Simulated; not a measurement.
Base system: TaC in the rock salt structure (space group Fm-3m, No. 225; a = 4.4628 Å; relaxed with 0.1 eV smearing). Axes: x, y, z lie along the cube axes.

Calculations: r2SCAN (plane waves to 500 eV, PAW, no spin-orbit coupling), earlier PAW set.

Strains are applied to the cell and any free atomic positions relax; under biaxial strain the out-of-plane vector relaxes too; under stress the whole cell relaxes.

One change was made to it. Results:

```tsv
quantity	base	after
energy relative to the base (free energy F)	0 meV/atom	+88 meV/atom
volume per atom	11.11 Å³	11.78 Å³
```

Problem. Name the change that was made.
A. uniaxial stress, 5 GPa tension along z
B. biaxial strain +1.73 %, plane normal [111], relaxed out of plane
C. biaxial strain −0.66 %, plane normal [001], relaxed out of plane
D. biaxial strain +4.61 %, plane normal [111], relaxed out of plane

Solution. D, biaxial strain +4.61 %, plane normal [111], relaxed out of plane. For comparison, the energy relative to the base in the other runs: uniaxial stress, 5 GPa tension along z gives +1.3 meV/atom; biaxial strain +1.73 %, plane normal [111], relaxed out of plane gives +13 meV/atom; biaxial strain −0.66 %, plane normal [001], relaxed out of plane gives +2.6 meV/atom.

Stability under load was not tested beyond the relaxation. All final runs are without spin polarisation. An odd electron count without spin: TaC.

The program is an electronic-structure code.
